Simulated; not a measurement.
**A short convergence ladder for PbTe (I4mm, 2 atoms in the cell)**

```yaml
crystal:
  lattice:
    - [0.00000, 3.22031, 3.22031]
    - [3.22031, 0.00000, 3.22031]
    - [3.22031, 3.22031, 0.00000]
  atoms:
    - { symbol: Te, position: [0.50776, 0.50776, 0.49224] }
    - { symbol: Pb, position: [0.00000, 0.00000, 0.00000] }
```

Base method: PBE (plane waves, PAW).

Base settings: basis.ecutwfc = 30.9 Ry; kpoints.mp_grid.grid = 7 7 7; hamiltonian.xc = pbe; hamiltonian.pseudopotentials = {kind: paw} (the program's default PAW files); scf.occupations.method = fermi_dirac; scf.occupations.width = 0.0037 Ry.

**The width of Fermi-Dirac smearing**

The mesh stays at the base's, so the ladder's end is converged at best in this setting alone.

Only quantities that move along the ladder and can be compared are tabulated.

```csv
scf.occupations.width,free energy less the last step's (meV/atom),pressure (GPa),largest difference of a force vector from the last step's (eV/Å)
0.0735 Ry,-678.68,5.56,0.073
0.0367 Ry,-92.85,2.97,0.031
0.0147 Ry,-2.42,2.62,0.003
0.0073 Ry,-0.05,2.63,0.000
0.0015 Ry,0.00,2.63,0.000
```

Widest scf.occupations.width that holds the free energy within 1 meV/atom of the last step, with all finer ones: 0.0073 Ry; the step before is off by 2.4 meV/atom.

Widest scf.occupations.width that holds the pressure within 1 GPa of the last step, with all finer ones: 0.0367 Ry; the step before is off by 2.9 GPa.

Widest scf.occupations.width that holds the forces within 0.02 eV/Å of the last step, with all finer ones: 0.0147 Ry; the step before is off by 0.031 eV/Å.

On the base run: the starting cell has typed, rounded lattice constants, without a prior relaxation at this level. Its lattice was rescaled by up to half a per cent. One atom was moved a little off its site on purpose. The program's pressure includes its estimate of the finite-basis (Pulay) stress.

Keys are those of the program.
